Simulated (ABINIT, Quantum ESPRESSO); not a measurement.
An ABINIT input for a self-consistent single point of YCuO2 (R-3m, 4 atoms in the cell) (DFT, PBEsol, plane waves, PAW (JTH v2.0 PBE PAW, files made for PBE)):

```
# YCuO2, JTH v2.0 PBE PAW
pp_dirpath "./"
pseudos "Y.GGA_PBE-JTH.xml, Cu.GGA_PBE-JTH.xml, O.GGA_PBE-JTH.xml"
acell 11.3910031389 11.3910031389 11.3910031389
rprim
         0.2928618829    0.1690838869    0.9410858392
        -0.2928618829    0.1690838869    0.9410858392
        -0.0000000000   -0.3381677739    0.9410858392
natom 4
ntypat 3
znucl 39 29 8
typat 1 2 3 3
xred
         0.5000000000    0.5000000000    0.5000000000
         0.0000000000    0.0000000000    0.0000000000
         0.1064390000    0.1064390000    0.1064390000
         0.8935610000    0.8935610000    0.8935610000
ecut 60 Ry
pawecutdg 120 Ry
pawxcdev 0
ixc -116133
occopt 1
nband 25
kptopt 1
ngkpt 6 6 6
nshiftk 1
shiftk 0 0 0
nstep 50
tolvrs 1.0e-11
diemac 9
prtwf 0
prtden 0
enunit 2
```

Give the Quantum ESPRESSO input for the same structure, mesh, smearing and functional.

This is the input that was run; spellings and numerical settings could be chosen otherwise.

```fortran
&control
   calculation = 'scf'
   prefix = 'run'
   outdir = './work'
   pseudo_dir = './'
   tprnfor = .true.
   tstress = .true.
/
&system
   ibrav = 0
   celldm(1) = 11.3910031389
   nat = 4
   ntyp = 3
   ecutwfc = 55
   ecutrho = 385
   occupations = 'fixed'
   nbnd = 25
   input_dft = 'pbesol'
/
&electrons
   conv_thr = 1e-10
/
ATOMIC_SPECIES
Y     88.9058  Y.pbe-spn-kjpaw_psl.1.0.0.UPF
Cu    63.5460  Cu.pbe-dn-kjpaw_psl.1.0.0.UPF
O     15.9990  O.pbe-n-kjpaw_psl.0.1.UPF
CELL_PARAMETERS alat
   0.2928618829     0.1690838869     0.9410858392
  -0.2928618829     0.1690838869     0.9410858392
   0.0000000000    -0.3381677739     0.9410858392
ATOMIC_POSITIONS crystal
Y     0.5000000000    0.5000000000    0.5000000000
Cu    0.0000000000    0.0000000000    0.0000000000
O     0.1064390000    0.1064390000    0.1064390000
O     0.8935610000    0.8935610000    0.8935610000
K_POINTS automatic
6 6 6  0 0 0
```

Basis, cutoffs, solver keys and any potentials are the target program's own. This input uses DFT, PBEsol, plane waves, PSlibrary PAW (PBE) pseudopotentials.

The starting cell comes from a database of computed structures (which also holds hypothetical and non-ambient phases and stackings), without a prior relaxation at this level.
